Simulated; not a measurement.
## Effect of x(Te) = 0.25, 12 atoms, Pmm2 on HfO2

The reference is HfO2 (space group P4_2/nmc, No. 137; a = 3.6048 Å, c = 5.2650 Å).

The other end (x = 1) is HfTe₂ (space group P4_2/nmc, No. 137; a hypothetical phase, not in the database extracts checked): 30.26 Å³/atom, gap zero; this end may not be an ambient phase.

The change: Te replaces 25.0 % of the O, ordered in a cell of 12 atoms (starting symmetry Pmm2) and fully relaxed.

The values are results of PBE (PAW, spin-orbit coupling left out), earlier PAW set, not measurements. Settings: 8×5×4 k-points, 0.05 eV Fermi–Dirac smearing, for the changed cell.

The shortest interatomic distance drops by 0.132 Å to 1.938 Å and the band gap shrinks by 4.06 eV, from 4.67 eV to 0.61 eV. The gap character (in this cell's own zone, which can be folded) amounts to indirect, Z → Y and the mixing energy amounts to +0.14 eV/atom (to 0.01 eV only: unlike meshes or grids) (against an end that may be hypothetical). The deviation of the volume from the linear (Vegard-type) interpolation is +23.9 %.

Cost of the whole job for the changed cell (relaxation, final SCF and bands): very roughly 26 core-minutes.

These are small ordered cells, not random alloys; other orderings at the same x differ. With Hf and Te present, leaving out spin-orbit coupling can change the band edges. Whether these cells are dynamically stable was not tested. The final runs are not spin-polarised. Under x(Te) = 0.25, 12 atoms, Pmm2 the cell changed shape so far that it is another structure. This is not the structure that HfO2 has at room temperature and ambient pressure. A zero or small gap of HfTe2 can be the functional's error rather than a property of the material. k-point labels follow each cell's own Brillouin zone.
